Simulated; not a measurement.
## Worked example: self-consistent single point of CoSn (P1, 6 atoms in the cell) in the unnamed code

Computed with PBEsol, default PAW files made with PBE (plane waves; the unnamed code).

The input file:

Unnamed-code input:
```yaml
# CoSn
crystal:
  lattice:
    - [5.246040, 0.000000, 0.000000]
    - [-2.623020, 4.543204, 0.000000]
    - [0.000000, 0.000000, 4.187590]
  atoms:
    - { symbol: Co, position: [0.001738, 0.480017, -0.011811] }
    - { symbol: Co, position: [0.510786, 0.015320, -0.028130] }
    - { symbol: Co, position: [0.502265, 0.510172, -0.019416] }
    - { symbol: Sn, position: [0.667750, 0.347837, 0.506585] }
    - { symbol: Sn, position: [0.333427, 0.649795, 0.540294] }
    - { symbol: Sn, position: [-0.015966, -0.003141, 0.012477] }
basis:
  ecutwfc: 420.0 eV
kpoints:
  mp_grid:
    grid: [6, 6, 6]
hamiltonian:
  xc: pbesol
  pseudopotentials:
    kind: paw
scf:
  occupations:
    method: methfessel_paxton
    width: 0.1 eV
output:
  forces: true
  eigenvalues: true
  stress: true
```

Log, with long lists cut:

```
WARN dft: RAYON_NUM_THREADS=1 ignored (pool sized by the plan → 1); use --threads N
Pseudopotentials: kind: paw
Pseudopotential: Co, paw, valence charge 17
Pseudopotential: Sn, paw, valence charge 14
Crystal: 6 atoms, lattice volume = 99.806 Å³
Basis set: ecut = 420 eV, 1939 PW (Γ), exchange–correlation on 72×72×60 points (8 copies of the dense FFT grid, shifted against one another)
Bands: 56, of which v1, the nominal top of the filled ones, is band 47 counted from 1 (46 counted from 0)
Symmetry: 1 space group operations
Space group: P1 (ITA 1), of the structure as read, at distance tolerance 4.6e-5 Å
k-points: 112 of 216 (time reversal used)
PAW frozen core: Co, regenerated for the run's functional, and the local potential with it
PAW frozen core: Sn, regenerated for the run's functional, and the local potential with it
Initial density: superposition of atomic densities (neutral atoms: chi_scale 0, normalization atom), corrected by the library's trained network
Initial wavefunctions: pseudopotential atomic-orbital guess
Eigensolver: davidson
Functional: x = pbesol(κ = 0.804, μ = 0.12345679012345678), c = pbesol(β = 0.046)
SCF iter   1: F=—  HF=-33128.478139 eV  |F-HF|=—  |Δ(HF+E_count)|=         —  Δρ=1.35e-2  dr2=9.61e-2  ethr=1.77e-3  ⟨swp⟩=6.7  Hψ=24737  notcnv=0  defer=49
all-band conjugate gradients solve this SCF's bands
preconditioner: auto → LDOS
SCF iter   2: F=—  HF=-33128.492796 eV  |F-HF|=—  |Δ(HF+E_count)|=   1.47e-2  S|Δr|=    0.00e0  Δρ=1.84e-2  dr2=1.83e-1  ethr=1.03e-4  ⟨swp⟩=2.0  Hψ=13251  notcnv=0  defer=301
SCF iter   3: F=—  HF=-33128.462532 eV  |F-HF|=—  |Δ(HF+E_count)|=   3.03e-2  S|Δr|=    0.00e0  Δρ=6.85e-3  dr2=3.14e-2  ethr=1.03e-4  ⟨swp⟩=2.0  Hψ=11942  notcnv=0  defer=301
SCF iter   4: F=—  HF=-33128.459467 eV  |F-HF|=—  |Δ(HF+E_count)|=   3.07e-3  S|Δr|=    0.00e0  Δρ=2.75e-3  dr2=4.55e-3  ethr=3.38e-5  ⟨swp⟩=1.2  Hψ=6062  notcnv=0  defer=301
SCF iter   5: F=—  HF=-33128.458850 eV  |F-HF|=—  |Δ(HF+E_count)|=   6.16e-4  S|Δr|=    0.00e0  Δρ=4.30e-4  dr2=1.23e-4  ethr=4.89e-6  ⟨swp⟩=2.0  Hψ=7520  notcnv=0  defer=300
SCF iter   6: F=—  HF=-33128.458845 eV  |F-HF|=—  |Δ(HF+E_count)|=   5.32e-6  S|Δr|=    0.00e0  Δρ=1.37e-4  dr2=1.30e-5  ethr=1.33e-7  ⟨swp⟩=2.0  Hψ=10666  notcnv=0  defer=300
SCF iter   7: F=—  HF=-33128.458849 eV  |F-HF|=—  |Δ(HF+E_count)|=   3.88e-6  S|Δr|=    0.00e0  Δρ=5.24e-5  dr2=1.73e-6  ethr=1.40e-8  ⟨swp⟩=1.3  Hψ=6041  notcnv=0  defer=299
SCF iter   8: F=—  HF=-33128.458849 eV  |F-HF|=—  |Δ(HF+E_count)|=   4.09e-8  S|Δr|=    0.00e0  Δρ=1.86e-5  dr2=2.84e-7  ethr=1.86e-9  ⟨swp⟩=1.2  Hψ=6014  notcnv=0  defer=299
SCF iter   9: F=-33128.458849 eV  HF=-33128.458849 eV  |F-HF|=1.71e-8  |Δ(HF+E_count)|=   1.41e-8  S|Δr|=    0.00e0  Δρ=4.60e-6  dr2=2.20e-8  ethr=1.08e-10  ⟨swp⟩=9.2  Hψ=24875  notcnv=0
SCF 1 converged in 9 iterations: F = -33128.458849 eV  dr2 = 2.20e-8
SCF converged after 9 iterations
Stability not checked (fill_not_monotonic)
Free energy (F): -33128.458849 eV
Harris-Foulkes:  -33128.458849 eV  (|F-HF|=1.71e-8)
Internal energy: -33128.459201 eV  (E = F + TS)
E sigma→0 (E₀):  -33128.458937 eV
Entropy (-TS):   0.000352 eV (0.059 meV/atom)
Fermi energy:    14.996130 eV
Step filling:    the computed levels leave a gap of 0.0001 eV = 0.0 smearing widths
--- Per-component energies (eV) ---
  E_band       = -959.447950
  E_kinetic    = 1939.895717
  E_local      = -13422.393242  (includes V_loc(G=0)·N_el)
  E_nonlocal   = 1294.250783
  E_hartree    = 6348.272637
  E_xc         = -1613.055440
  E_vxc        = -907.868710  (∫ρ·V_xc dr)
  E_paw        = -16663.141401  (= ΣΔE_a)
  E_vpaw       = -2559.869033  (= ΣTr[D̂ρ^β])
  E_aug_tail   = 0.000144  (compensation charges beyond the density's cutoff)
  E_ewald      = -11013.708177
  E_core_change = 1.419777  (= ΣΔE_core)
  E_smearing   = 0.000352  (= −TS)
  E_closure    = -0.000000  (closes the sum)
  Σ components = -33128.458849   (vs F -33128.458849, Δ=0.00e0)
--- Forces (eV/Å), atoms counted from 1 ---
  atom   1  Co    -0.74333812     0.68588000     1.44932376
  atom   2  Co    -0.75319766    -0.43492835     1.40928900
  atom   3  Co     0.93975092    -0.56386481     2.25794153
  atom   4  Sn     0.43333452    -0.43193292    -1.37266821
  atom   5  Sn    -0.92045544     0.94623760    -3.62892312
  atom   6  Sn     1.04383896    -0.20142143    -0.11488085
  max |Σ_I F_I| component: 8.21e-5 eV/Å
--- Stress (GPa, compression-positive) ---
        2.398168      -1.225275       1.089847
       -1.225275       0.256092      -1.538434
        1.089847      -1.538434       3.997146
  P = ⅓ Tr σ = 2.2171 GPa (22.171 kbar)
  The stress holds the Pulay correction. Without it, at fixed plane waves, as pw.x and ABINIT print it: P = 2.0920 GPa
--- Band table (eV; the first three rows and the last of 112) ---
  k-point 0: bands = ["-79.1452", "-79.1203", "-79.0565", "-42.6956", "-42.6530", "-42.6228", "-42.5913", "-42.5746", "-42.5472", "-42.5247", "-42.4814", "-42.4697", "-6.4301", "-6.3824", "-6.3403", "-6.3218", "-6.3175", "-6.2909", "-6.2628", [...]
  k-point 1: bands = ["-79.1452", "-79.1203", "-79.0565", "-42.6956", "-42.6529", "-42.6228", "-42.5913", "-42.5746", "-42.5472", "-42.5247", "-42.4814", "-42.4697", "-6.4246", "-6.3813", "-6.3417", "-6.3239", "-6.3206", "-6.3008", "-6.2632", [...]
  k-point 2: bands = ["-79.1452", "-79.1204", "-79.0565", "-42.6956", "-42.6528", "-42.6230", "-42.5913", "-42.5746", "-42.5473", "-42.5247", "-42.4814", "-42.4697", "-6.4137", "-6.3795", "-6.3460", "-6.3333", "-6.3251", "-6.3141", "-6.2827", [...]
  k-point 111: bands = ["-79.1438", "-79.1215", "-79.0567", "-42.6824", "-42.6477", "-42.6007", "-42.5897", "-42.5686", "-42.5522", "-42.5483", "-42.5009", "-42.4712", "-6.4421", "-6.4287", "-6.4036", "-6.3181", "-6.3097", "-6.2868", "-6.2739", [...]
```

The run converged in 9 iterations.

The starting cell comes from a database of computed structures (which also holds hypothetical and non-ambient phases and stackings), without a prior relaxation at this level. Its atoms were displaced at random from the sites of space group no. 191. Spin polarisation is off. Forces in this geometry exceed 1 eV/Å. The unnamed code's pressure includes its estimate of the finite-basis (Pulay) stress.

Cost on one core of a shared machine: roughly 80 s.
